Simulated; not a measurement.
The parent structure is Ni3Pb2S2 (space group R-3m, No. 166; non-magnetic).

```
Ni3Pb2S2
1.0
    2.77862     1.60424     4.50273
   -2.77862     1.60424     4.50273
    0.00000    -3.20848     4.50273
Ni Pb S
3 2 2
Cartesian
  0.00000  -1.60424   2.25136
  1.38931   0.80212   2.25136
 -1.38931   0.80212   2.25136
  0.00000   0.00000   6.75409
  0.00000   0.00000   0.00000
  0.00000   0.00000   9.80812
  0.00000   0.00000   3.70005
```

Cartesian axes are those of the cell as printed.

Computed with an electronic-structure code, PBEsol, PAW, cutoff 420 eV, no spin-orbit coupling.

Strains are applied to the cell and any free atomic positions relax.

One change was made to it. Results:

| quantity | base | after |
|---|---|---|
| energy relative to the base (free energy F) | 0 meV/atom | +10 meV/atom |
| pressure (mean of the normal stresses, compression positive) | 0.0 GPa | 3.4 GPa |

Q: Which of these changes matches the shifts?
A. uniaxial strain ε_xx = −3.80 %
B. uniaxial strain ε_xx = −4.05 %
C. isotropic strain −0.78 %
D. uniaxial strain ε_xx = −0.76 %

A: B, uniaxial strain ε_xx = −4.05 %. For comparison, the energy relative to the base in the other runs: uniaxial strain ε_xx = −0.76 % gives +0.3 meV/atom; uniaxial strain ε_xx = −3.80 % gives +8.9 meV/atom; isotropic strain −0.78 % gives +2.2 meV/atom.

No phonon test of stability was made. Starting moments died away, wholly or in part, for the base; another magnetic solution may exist. The final runs are not spin-polarised.
